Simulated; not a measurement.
## Pressure series in CoPtO2

The parent structure is CoPtO$_{2}$ (space group R-3m, No. 166; a = 2.809 Å, c = 17.711 Å (hexagonal axes); non-magnetic).

Cell and atoms are relaxed at each pressure.

Calculations: Kohn–Sham DFT with the PBEsol functional, run with PAW and 420 eV plane waves, without spin-orbit coupling.

Candidates:
(a) pressure 3 GPa
(b) pressure 0.7 GPa
(c) pressure −1 GPa
(d) pressure 5 GPa

For the base:

c/a ratio: 6.305

**Question.** Order them by c/a ratio, highest first.

**Answer.** (d) pressure 5 GPa (6.333), (a) pressure 3 GPa (6.322), (b) pressure 0.7 GPa (6.309), (c) pressure −1 GPa (6.299)

Load acts through the strain it causes; cell and atoms are relaxed under it. No phonon test of stability was made. No other phases were tried under pressure. Seeded moments were not kept for the base. No Hubbard U is applied and the magnetic state is the run's own (CoPtO2 not spin-polarised; CoPtO2 non-magnetic); other magnetic orders, which need larger cells, were not tried and can change the gap. The base started in P1 and relaxed to R-3m at this level. The final runs are not spin-polarised. An odd electron count without spin: CoPtO2.
